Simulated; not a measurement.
## fcc La (0 0 1) on Si0.875Ge0.125, ordered (0 0 1) (film strained to the substrate, faces as cut)

A periodic stack without vacuum, fcc La (0 0 1) on Si0.875Ge0.125, ordered (0 0 1) (film strained to the substrate, faces as cut): substrate slab Ge2Si16, film La8, surface cells [[0, 1], [-1, 0]] and [[0, -1], [2, 1]], film strained by +4.1 and +4.1 %, faces Si/Si and La/La as cut (like faces can put a slab off its formula).

The start was prepared with a machine-learned potential, and the result is one local minimum, with the in-plane cell held and forces under 0.04 eV/Å; the film can end far from its bulk form.

Computed with PBE (plane waves to 420 eV, PAW). No spin–orbit coupling; the runs are not spin-polarised; PBE gaps are too small against experiment. Its k-point mesh 6×6×1, Fermi–Dirac width 0.05 eV.

interface area: 30.4 Å²
period: 20.58 Å
gaps between the outermost planes at the two interfaces: 1.13 and 1.12 Å
La–Si contacts across the interfaces within 1.22 times the sum of covalent radii: 28, mean 3.12 Å
Ge–La contacts across the interfaces within 1.22 times the sum of covalent radii: 2, mean 3.92 Å

```yaml
crystal:
  lattice:
    - [5.50115, 0.00068, 0.33753]
    - [0.00053, 5.50078, 0.28215]
    - [1.48307, -1.05343, 20.68268]
  atoms:
    - { symbol: Ge, position: [0.04097, 0.15712, 0.15106] }
    - { symbol: Si, position: [0.54097, 0.65704, 0.15124] }
    - { symbol: Si, position: [0.26051, 0.90358, 0.21846] }
    - { symbol: Si, position: [0.75381, 0.41034, 0.21852] }
    - { symbol: Si, position: [0.60845, 0.15650, 0.01535] }
    - { symbol: Si, position: [0.10875, 0.65674, 0.01534] }
    - { symbol: Si, position: [0.82066, 0.90298, 0.08370] }
    - { symbol: Si, position: [0.32873, 0.41098, 0.08371] }
    - { symbol: Ge, position: [0.90778, 0.15713, 0.41739] }
    - { symbol: Si, position: [0.40778, 0.65714, 0.41727] }
    - { symbol: Si, position: [0.12806, 0.90329, 0.48507] }
    - { symbol: Si, position: [0.62014, 0.41125, 0.48503] }
    - { symbol: Si, position: [0.47445, 0.15678, 0.28423] }
    - { symbol: Si, position: [0.97451, 0.65690, 0.28423] }
    - { symbol: Si, position: [0.68818, 0.90348, 0.35023] }
    - { symbol: Si, position: [0.19495, 0.41031, 0.35022] }
    - { symbol: Si, position: [0.34018, 0.15698, 0.55317] }
    - { symbol: Si, position: [0.84019, 0.65705, 0.55319] }
    - { symbol: La, position: [0.25400, 0.15647, 0.72389] }
    - { symbol: La, position: [0.75511, 0.65696, 0.72369] }
    - { symbol: La, position: [0.81268, 0.15719, 0.60810] }
    - { symbol: La, position: [0.31232, 0.65709, 0.60906] }
    - { symbol: La, position: [0.13576, 0.15684, 0.96069] }
    - { symbol: La, position: [0.63653, 0.65672, 0.95967] }
    - { symbol: La, position: [0.69355, 0.15694, 0.84482] }
    - { symbol: La, position: [0.19433, 0.65648, 0.84531] }
```
